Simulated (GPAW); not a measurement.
## σxx against uniaxial strain in diamond-structure Si (space group 227): C11 (GPAW, PBE)

```
CELL_PARAMETERS angstrom
      0.00000     2.73774     2.73774
      2.69667     0.00000     2.73774
      2.69667     2.73774     0.00000
ATOMIC_POSITIONS crystal
  Si 0.50000 0.50000 0.50000
  Si 0.75000 0.75000 0.75000
```

Computed with PBE, GPAW PAW datasets PBE (gpaw-data 1.0.1) (plane waves; GPAW). Settings: mode = pw; ecut = 585 eV; xc = PBE; kpts = 12 12 12; mesh shift (steps) = 0 0 0; occupations.name = fermi-dirac; occupations.width = 0.01 eV; nbands = -6; convergence.density = 1e-06 e/electron; convergence.energy = 1e-06 eV/electron; convergence.bands = -4; symmetry.symmorphic = false; symmetry.tolerance = 0.0005; maxiter = 100. The cell above is the first row's. The rows stretch one cube axis (x) by the strain ε and hold the other two. Stress is positive in tension. In all rows fractional positions and the k mesh are held.

| ε (%) | σxx (GPa) |
|---|---|
| -1.5 | -2.32 |
| -1.0 | -1.54 |
| -0.5 | -0.76 |
| 0.0 | 0.00 |
| 0.5 | 0.76 |
| 1.0 | 1.51 |
| 1.5 | 2.26 |
| 2.0 | ? |

Q: Using a parabola, estimate the missing σxx at ε = 2.0 from the other rows, showing the fit.

A: Least squares gives σxx = 0.001 + 1.5257·ε - 0.0143·ε². Residuals (row less fit): 0.000, -0.001, 0.005, -0.001, 0.000, -0.002, 0.003; standard error 0.003 (degrees of freedom: 4). The slope at ε = 0, 1.5257 GPa per cent, gives C11 ≈ 100 × 1.5257 = 153 GPa, for the static lattice. At the withheld row, σxx = 0.001 + 1.5257 × 2.0 - 0.0143 × 2.0² = 2.995 GPa. The calculation gives 2.99 GPa, 0.005 GPa below the prediction (0.1 % of the range of σxx in the table). The row lies outside the fitted rows, so this is an extrapolation. From the scatter of the fitted rows alone, a prediction at this place has a standard error of 0.006 GPa, so the miss is 0.8 times that.

Carrying the step between the two nearest rows on in a straight line would have given 3.01, off by 0.02; series whose last step already gives the withheld value aren't shown. The reference cell has the volume at which an earlier scan in this program and functional put its minimum by a fit. The runs keep the symmetry of the cell, so they don't test it for distortions. The unstrained cell stands at a pressure of 0.00 GPa, and the constants belong to that pressure. By symmetry this strain leaves no force on the atoms; the largest in the rows is 0.000 eV/Å. Cutoffs and mesh are single choices, not tested for convergence of this quantity. Series with a scatter that would blur these digits, or in which a gap closes, are not shown. Strain series were run only where this level's volume lies within 10 % of a first guess from the measured size.
